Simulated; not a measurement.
```yaml
crystal:
  lattice:
    - [-6.09774, 6.10064, 6.10175]
    - [6.09695, -6.09531, 6.09563]
    - [6.10028, 6.09785, -6.09642]
  atoms:
    - { symbol: Ga, position: [0.00130, 0.25032, 0.74959] }
    - { symbol: Ga, position: [0.98867, 0.49981, 0.50167] }
    - { symbol: Ga, position: [0.98347, 0.74780, 0.24644] }
    - { symbol: Ga, position: [0.25162, 0.00299, 0.75269] }
    - { symbol: Ga, position: [0.98648, 0.99950, 0.00011] }
    - { symbol: Ga, position: [0.24957, 0.25353, 0.50236] }
    - { symbol: Ga, position: [0.24983, 0.50105, 0.25348] }
    - { symbol: Ga, position: [0.51197, 0.76306, 0.76035] }
    - { symbol: Ga, position: [0.26249, 0.76674, 0.01522] }
    - { symbol: Ga, position: [0.50053, 0.99809, 0.48507] }
    - { symbol: Ga, position: [0.51149, 0.24786, 0.26061] }
    - { symbol: Ga, position: [0.75230, 0.50112, 0.73759] }
    - { symbol: Ga, position: [0.51512, 0.51121, 0.01289] }
    - { symbol: Ga, position: [0.74847, 0.73651, 0.48566] }
    - { symbol: Ga, position: [0.73879, 0.98783, 0.24011] }
    - { symbol: Ga, position: [0.74867, 0.23571, 0.99817] }
    - { symbol: Sb, position: [0.25611, 0.50616, 0.00446] }
    - { symbol: Sb, position: [0.25173, 0.75191, 0.75379] }
    - { symbol: Sb, position: [0.24767, 0.99772, 0.49551] }
    - { symbol: Sb, position: [0.50544, 0.25155, 0.00665] }
    - { symbol: Sb, position: [0.25129, 0.24764, 0.24973] }
    - { symbol: Sb, position: [0.50641, 0.50586, 0.75378] }
    - { symbol: Sb, position: [0.50530, 0.75170, 0.50004] }
    - { symbol: As, position: [0.74758, 0.99756, 0.00348] }
    - { symbol: As, position: [0.50596, 0.00195, 0.25005] }
    - { symbol: Sb, position: [0.74810, 0.24787, 0.74603] }
    - { symbol: As, position: [0.74784, 0.49721, 0.49534] }
    - { symbol: Sb, position: [0.99813, 0.75154, 0.99967] }
    - { symbol: As, position: [0.74770, 0.75105, 0.24981] }
    - { symbol: Sb, position: [0.99427, 0.99423, 0.74635] }
    - { symbol: Sb, position: [0.99187, 0.24530, 0.49371] }
    - { symbol: Sb, position: [0.99380, 0.49762, 0.24959] }
```

The mixing enthalpy is taken against the end members in the zinc blende type, relaxed in the same cell and mesh.

Computed with PBE (plane waves to 420 eV, PAW). No spin–orbit coupling; with elements this heavy it can move edges by tenths of an eV. Its k-point mesh 3×3×3, Fermi–Dirac width 0.01 eV.

### Question
Give the composition and order of this alloy cell, and its volume, bond lengths, mixing enthalpy and gap.

### Answer
A 32-atom cell of Ga(As,Sb) started in the zinc blende structure, site fractions As 0.250, Sb 0.750, short-range order -0.06 in the first shell of the mixed sites (0 is random, a negative value favours unlike neighbours), space group P1 at the end.
```
Quantity                                                                                               Result
----------------------------------------------------------  -------------------------------------------------
volume per atom                                                                                      28.36 Å³
Ga–Sb bonds                                                      2.679 Å on average, from 2.652 to 2.712 (48)
As–Ga bonds                                                      2.533 Å on average, from 2.499 to 2.567 (16)
mixing enthalpy per site of the mixed sublattice                                                       30 meV
departure of the mean lattice parameter from Vegard's line  under 0.15 %, inside the noise of the relaxations
PBE gap over the mesh and listed points off it                                            closed or nearly so
```
